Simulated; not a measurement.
A structure of Co 15R (hchhh) (a stacking that need not occur in nature; started ferromagnetic) off equilibrium:

```yaml
crystal:
  lattice:
    - [2.49116, 0.00000, 0.00000]
    - [-1.24558, 2.15737, -0.00014]
    - [0.00000, -1.43889, 10.13432]
  atoms:
    - { symbol: Co, position: [0.99991, 0.99982, 0.99971], spin: 1.7 }
    - { symbol: Co, position: [0.73333, 0.46666, 0.20000], spin: 1.7 }
    - { symbol: Co, position: [0.46676, 0.93352, 0.40029], spin: 1.7 }
    - { symbol: Co, position: [0.86667, 0.73334, 0.59997], spin: 1.7 }
    - { symbol: Co, position: [0.60000, 0.19999, 0.80003], spin: 1.7 }
```

The numbers are results of PBE (plane waves to 420 eV, PAW), not measurements. No spin–orbit coupling. Its k-point mesh 21×21×4, Fermi–Dirac width 0.05 eV.

Problem. What forces act on the atoms (eV/Å, in the order given), and what is the pressure?

Solution. 
```tsv
atom	Fx	Fy	Fz
Co1	0.000	0.000	-0.053
Co2	0.000	0.000	0.000
Co3	0.000	0.000	0.053
Co4	0.000	0.001	-0.039
Co5	0.000	-0.001	0.039
```

Pressure: -0.48 GPa.
